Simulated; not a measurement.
# Step by step: formation energy of H_i in Al (fcc, Fm-3m)

Subject: the formation energy of H_i in Al (fcc, Fm-3m). Reaction: 64 Al (fcc) + 1/2 H2 (gas) → cell A.

A: a supercell of 64 sites of Al (fcc, Fm-3m) with H at the octahedral interstitial site (6 Al at 2.06 Å); spin state with PBE: run without spin.

Method: PAW, neutral cells at 0 K with nuclei at rest, on structures from PBE. The program runs with its default PAW set. Other levels take these structures. The lattices are those relaxed with PBE, so at other levels the solids can be strained, which adds to the spread. Larger cells are relaxed from a start prepared with the learned potential CHGNet, on a coarser mesh till forces fall under 0.03 eV/Å, which some starts already meet. A dispersion term (D3(BJ), or D4 for r2SCAN) was computed beside these levels and is taken off wherever the name lacks it. Mesh and cell size may move defect energies by 0.1 eV or more. Cell A has symmetry Fm-3m within 0.02 Å and got no random move, so less symmetric positions weren't tried. Among them is the tetrahedral site, which calculations generally find lower for H in Al, so the energies below are those of the octahedral site only.

Total energies of the cells in eV, at zero smearing width. They compare only within one column; the weights balance every element.

```
cell       atoms  weight        r2SCAN          RPBE
---------  -----  ------  ------------  ------------
A: Al:H_i     65      +1  -34601.29940  -34603.58606
Al (fcc)      64      −1  -34586.24625  -34588.56729
H2 (gas)       2    −1/2     -31.88989     -32.07150
```

r2SCAN: (-34601.29940) − (-34586.24625) − 1/2 × (-31.88989) = 0.892 eV.

RPBE: (-34603.58606) − (-34588.56729) − 1/2 × (-32.07150) = 1.017 eV.
